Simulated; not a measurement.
**Point defects in KTaO3**

Start from a 20-atom supercell of KTaO₃ in the cubic perovskite structure (space group Pm-3m, No. 221) at its relaxed geometry.

```
CELL_PARAMETERS angstrom
      3.98419    -3.98419    -3.98419
     -3.98419     3.98419    -3.98419
      3.98419     3.98419     3.98419
ATOMIC_POSITIONS crystal
  K  0.50000 0.50000 0.00000
  K  0.00000 0.00000 0.00000
  K  0.00000 0.50000 0.50000
  K  0.50000 0.00000 0.50000
  Ta 0.50000 0.50000 0.50000
  Ta 0.00000 0.00000 0.50000
  Ta 0.00000 0.50000 0.00000
  Ta 0.50000 0.00000 0.00000
  O  0.25000 0.50000 0.25000
  O  0.75000 0.00000 0.25000
  O  0.75000 0.50000 0.75000
  O  0.25000 0.00000 0.75000
  O  0.75000 0.75000 0.50000
  O  0.25000 0.25000 0.50000
  O  0.25000 0.75000 0.00000
  O  0.75000 0.25000 0.00000
  O  0.50000 0.25000 0.25000
  O  0.00000 0.75000 0.25000
  O  0.00000 0.25000 0.75000
  O  0.50000 0.75000 0.75000
```

One neutral defect a cell, atoms relaxed at fixed cell.

Calculations: PBEsol (plane waves to 420 eV, PAW, no spin-orbit coupling), earlier PAW set.

```csv
variant,largest displacement of a host atom from its site in the perfect cell,pressure,gap of the supercell,total moment of the cell
perfect supercell,–,0.0 GPa,2.15 eV,–
O on a K site (antisite),0.09 Å,-0.3 GPa,0.88 eV,3.0 μB
"Ta on a K site (antisite), symmetric start",0.07 Å,-1.4 GPa,zero,2.9 μB
Li interstitial (started 1.73 Å from the nearest host atom),0.28 Å,4.1 GPa,zero,0.0 μB
```

Other magnetic orders, which the real material may have, were not ruled out. In so small a cell the defect repeats every few ångströms: this is an ordered compound, not a dilute defect. The mesh was chosen for an insulator and is coarse for the gapless case. Defects with a symmetric start kept the site's symmetry and may sit on a saddle; the others started slightly shaken. With Ta present, leaving out spin-orbit coupling can change the band edges. Seeded moments were not kept for Li interstitial (started 1.73 Å from the nearest host atom). No Hubbard U is applied, and correlation can decide whether such a compound is a metal.

The program is a code for electronic structure.
